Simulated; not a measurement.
A 16-atom cell of (B,Al)N started in the wurtzite structure, site fractions B 0.125, Al 0.875, short-range order -0.14 in the first shell of the mixed sites (0 is random, a negative value favours unlike neighbours), space group Pm at the end. The mixed sublattice has 8 sites.

The mixing enthalpy is taken against the end members in the wurtzite type (which need not be the stable form of BN), relaxed in the same cell and mesh.

Calculation: PBE (plane waves to 420 eV, PAW). Scalar-relativistic, without spin–orbit coupling; PBE gaps are too small against experiment. Its k-point mesh 3×4×4, Fermi–Dirac width 0.01 eV.

| cell | energy at zero smearing (eV) |
|---|---|
| BN | -4337.926 |
| AlN | -7394.030 |
| Al7BN8 | -7010.533 |

Question: Work out the mixing enthalpy per mixed site and the interaction parameter Ω of a regular solution.

Answer: With x = 7/8 of the second end member, ΔH = [-7010.533 − 1/8 × (-4337.926) − 7/8 × (-7394.030)] / 8 = 185 meV against the separate end members. Ω = ΔH / x(1 − x) = 1696 meV.
